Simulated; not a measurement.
Structures of equal composition on the (115) surface of silicon: 2 pairs of surface atoms bonded, Ge on one of 6 surface atoms, H on every dangling bond; 2 pairs of surface atoms bonded, Ge on one of 6 atoms of the third shell, H on every dangling bond; 2 pairs of surface atoms bonded, Ge on one of 6 atoms under the surface, H on every dangling bond. Each slab is a 2x1 cell with one Ge atom, so energies per 1x1 cell are half of those per Ge atom. The slabs share one bottom face, and each structure is named by its start. These are constructed structures in small cells; real faces may alloy, dewet or reconstruct in larger ones, and not all known structures of the face are among them. Slabs of about 16 Å, Fermi-Dirac smearing of 0.025 eV. Bottom of the slabs: built like the top, H on every dangling bond, free. Relaxed from the named starts with such symmetry as they have, on meshes of like density; energies extrapolated to zero smearing; spin only where a row says so; no spin-orbit coupling, no U. Brackets mark spin-polarised runs, whose order is one that fits the cell. Where a second, spin-polarised start was run, the lower counts.

Method: PBE (plane waves to 420 eV, PAW).

### Question
Put the candidates in order of energy per 1x1 cell, lowest first, for PBE.

### Answer
2 pairs of surface atoms bonded, Ge on one of 6 atoms under the surface, H on every dangling bond (0.000 eV, gap 1.20 eV on the mesh), 2 pairs of surface atoms bonded, Ge on one of 6 atoms of the third shell, H on every dangling bond (0.040 eV, gap 1.19 eV on the mesh), 2 pairs of surface atoms bonded, Ge on one of 6 surface atoms, H on every dangling bond (0.054 eV, gap 1.20 eV on the mesh)
